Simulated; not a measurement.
Input:

```xyz
4
Lattice="3.9178 0.0000 0.0000 -1.9589 3.3929 0.0000 0.0000 0.0000 6.5931" Properties=species:S:1:pos:R:3 pbc="T T T"
Zn     0.0000     2.2619     0.0180
Zn     1.9589     1.1310     3.3146
Se     0.0000     2.2619     2.4544
Se     1.9589     1.1310     5.7510
```

The numbers are results of PBEsol with spin-orbit coupling, rigid bands (plane waves, PAW), not measurements. Condition of this run: biaxial stress xx = yy = 2 GPa (compression positive) (the target of the relaxation). Geometry: cell and atoms relaxed with PBEsol, then loaded as said.

**Question.** What conductivity effective mass do dilute holes have at 300 K?

**Answer.** 0.42 (x), 0.42 (y), 1.51 (z) mₑ.

**Question.** Predict the electron conductivity mass (n e² τ/σ) at 300 K, by direction if it differs.

**Answer.** 0.113 (x), 0.113 (y), 0.096 (z) mₑ.

**Question.** And the band gap?

**Answer.** 1.15 eV at this level; semilocal functionals usually fall short of the measured gap.

Rigid bands, one relaxation time for all states, no polarons.
